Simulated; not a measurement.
Seebeck coefficient (μV/K, mean over directions) of p-type PbI2 (R-3m) against carrier density, r2SCAN+D4 with spin-orbit coupling, rigid bands. Computed gap 1.83 eV; densities at which minority carriers matter at this gap, or further valleys turn the trend, are left out. Conductivity mass 1.07 mₑ (harmonic mean over directions), N_v = 2.5e19 cm⁻³ at 300 K.

```json
[
 {"hole density": "1e16 cm⁻³", "300 K": "909", "500 K": "1065"},
 {"hole density": "1e17 cm⁻³", "300 K": "711", "500 K": "866"},
 {"hole density": "1e18 cm⁻³", "300 K": "513", "500 K": "(withheld)"},
 {"hole density": "3e18 cm⁻³", "300 K": "420", "500 K": "574"},
 {"hole density": "1e19 cm⁻³", "300 K": "321", "500 K": "(withheld)"},
 {"hole density": "3e19 cm⁻³", "300 K": "240", "500 K": "384"},
 {"hole density": "1e20 cm⁻³", "300 K": "179", "500 K": "297"},
 {"hole density": "3e20 cm⁻³", "300 K": "158", "500 K": "232"},
 {"hole density": "1e21 cm⁻³", "300 K": "(withheld)", "500 K": "165"}
]
```

Question: What belongs in the gaps?

Answer: 
- 1e18 cm⁻³, 500 K: 668
- 1e19 cm⁻³, 500 K: 472
- 1e21 cm⁻³, 300 K: 125

Rigid bands with a gap fixed in temperature, one relaxation time for all states, no polarons or phonon drag, and whether or not such doping can be reached. Geometry: cell and atoms relaxed with r2SCAN+D4.

Formula and space group known from diffraction (Crystallography Open Database), not checked to be the room-temperature form: PbI2 (R-3m).
